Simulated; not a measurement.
## InAs: response to strain

The parent structure is InAs in the zinc blende structure (space group F-43m, No. 216).

```xyz
2
Lattice="0.0000 3.0548 3.0548 3.0548 0.0000 3.0548 3.0548 3.0548 0.0000" Properties=species:S:1:pos:R:3 pbc="T T T"
In     0.0000     0.0000     0.0000
As     1.5274     1.5274     1.5274
```

Strains are applied to the cell and any free atomic positions relax.

Computed with r2SCAN/PAW, scalar-relativistic without spin-orbit coupling.

Candidates:
(a) isotropic strain −2.50 %
(b) isotropic strain −1.00 %
(c) isotropic strain −2.00 %
(d) isotropic strain −3.00 %
(e) isotropic strain −1.50 %

Notes on the quantities. energy relative to the base: free energy F.

Task: Order them by energy relative to the base, highest first.

Result: (d) isotropic strain −3.00 % (+46 meV/atom), (a) isotropic strain −2.50 % (+31 meV/atom), (c) isotropic strain −2.00 % (+20 meV/atom), (e) isotropic strain −1.50 % (+11 meV/atom), (b) isotropic strain −1.00 % (+4.7 meV/atom)

No phonon test of stability was made.
